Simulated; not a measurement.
Here is the system:

```
LiNbO3
1.0
    2.59121     1.49603     4.54910
   -2.59121     1.49603     4.54910
    0.00000    -2.99207     4.54910
Li Nb O
2 2 6
Direct
  0.25000   0.25000   0.25000
  0.75000   0.75000   0.75000
  0.50000   0.50000   0.50000
  0.00000   0.00000   0.00000
  0.12961   0.37039   0.75000
  0.87039   0.62961   0.25000
  0.75000   0.12961   0.37039
  0.25000   0.87039   0.62961
  0.37039   0.75000   0.12961
  0.62961   0.25000   0.87039
```

These are PBEsol, rigid bands (plane waves, PAW, scalar-relativistic) values and carry that method's errors. How the cell was made: cell and atoms relaxed with PBEsol.

Problem. What conductivity effective mass do dilute holes have at 300 K?

Solution. 2.8 (x), 2.8 (y), 2.5 (z) mₑ.

Problem. Predict the electron conductivity mass (n e² τ/σ) at 300 K, by direction if it differs.

Solution. 0.71 (x), 0.71 (y), 0.47 (z) mₑ.

Problem. And the band gap?

Solution. 2.55 eV at this level; semilocal functionals usually fall short of the measured gap.

Rigid bands, one relaxation time for all states, no polarons. Spin-orbit coupling is left out; where it splits the top of the valence band it changes the hole mass and lowers the gap by about a third of the splitting.

Formula and space group known from diffraction (Crystallography Open Database): LiNbO3 (R-3c). This is the paraelectric high-temperature phase, held here by symmetry; at room temperature LiNbO3 is ferroelectric (R3c), and its gap and masses differ from these.
